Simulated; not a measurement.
## MgSe: response to strain

Base system: MgSe in the rock salt structure (space group Fm-3m, No. 225; a = 5.473 Å).

Strains are applied to the cell and any free atomic positions relax.

Method: r2SCAN (PAW; 500 eV plane waves; no SOC), earlier PAW set.

| isotropic strain (%) | band gap (eV) |
|---|---|
| -4.33 | 2.71 |
| -1.32 | ? |
| 0 | 2.48 |
| 5.85 | 2.17 |

**Question.** Fit E_g = E₀ + Dε (ε in %) to the rows shown and predict the withheld row.

**Answer.** Least squares on the printed values gives E₀ = 2.48 eV, D = -53.0 meV per % of strain (largest residual 0.00 eV); this predicts 2.55 eV, and the run gives 2.55 eV, in agreement.

Whether these cells are dynamically stable was not tested.
